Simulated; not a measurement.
Take SrO in the rock salt structure (space group Fm-3m, No. 225; a = 5.195 Å) as the base. Axes: x, y, z lie along the cube axes.

(Cell as relaxed with PBE.)

Levels (PAW): PBE (420 eV, no spin-orbit coupling); r2SCAN (500 eV, without spin-orbit coupling).

Each level relaxes its own structure.

```
base                      PBE    r2SCAN
-------------------  --------  --------
volume per atom      17.53 Å³  17.17 Å³
lattice parameter a  519.5 pm  516.0 pm
band gap              3.33 eV   3.80 eV
```

Now apply this change: a free-standing slab of 3 layers (6 atoms, 2 a layer) is cut normal to the z axis, with 15 Å of vacuum and the in-plane cell held at bulk.

```csv
quantity,PBE,r2SCAN
shift of the gap caused by the change,-0.96 eV,[?]
shortest interatomic distance,251.5 pm,[?]
"valence-band top at Γ (three highest levels, from the VBM)","0.00, 0.00, -0.08 eV",[?]
excess energy per area of both faces (slab less bulk energy over the cell's area: twice a surface energy),1.03 J/m²,[?]
band gap,2.36 eV,[?]
```

**Question.** Given the PBE results, estimate those of r2SCAN.

**Answer.** 
- shift of the gap caused by the change, r2SCAN: -0.93 eV
- shortest interatomic distance, r2SCAN: 250.0 pm
- valence-band top at Γ (three highest levels, from the VBM), r2SCAN: 0.00, 0.00, -0.08 eV
- excess energy per area of both faces (slab less bulk energy over the cell's area: twice a surface energy), r2SCAN: 1.27 J/m²
- band gap, r2SCAN: 2.87 eV

PBE's shift of the gap caused by the change lies 0.03 eV below r2SCAN's; PBE's shortest interatomic distance lies 1.43 pm above r2SCAN's (0.6 %); PBE's excess energy per area of both faces lies 0.233 J/m² below r2SCAN's; PBE's band gap lies 0.502 eV below r2SCAN's; the two agree on the valence-band top at Γ. Neither level is exact; r2SCAN is the comparison here, not a measurement.

The excess energy carries the mismatch between the slab's and the bulk's meshes. Whether these cells are dynamically stable was not tested.
